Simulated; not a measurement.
Start of a relaxation of zinc blende HgSe, (110) cell, strained to HgS (held in plane at the lattice of HgS):

```xyz
4
Lattice="4.2375 0.0000 0.0000 0.0000 5.9900 0.0000 0.0000 0.0000 4.5611" Properties=species:S:1:pos:R:3 pbc="T T T"
Hg     0.0000     0.0000     0.0000
Se     2.1187     1.4975     0.0000
Hg     2.1187     2.9950     2.2805
Se     0.0000     4.4925     2.2805
```

All values below come from PBE (plane waves to 420 eV, PAW). Scalar-relativistic, without spin–orbit coupling. Its k-point mesh 7×5×7, Fermi–Dirac width 0.01 eV.

Held fixed: cell quantities a, b, angles; free forces relaxed under 0.01 eV/Å.

### Question
What does it relax into, and how much energy is released?

### Answer
The energy falls by 0.047 eV, and the end has space group Imm2, which the start had and the run cannot lower.

```xyz
4
Lattice="4.2375 0.0000 0.0000 0.0000 5.9900 0.0000 0.0000 0.0000 4.6151" Properties=species:S:1:pos:R:3 pbc="T T T"
Hg     0.0000    -0.0645     0.0000
Se     2.1187     1.5620     0.0000
Hg     2.1187     2.9305     2.3075
Se     0.0000     4.5570     2.3075
```
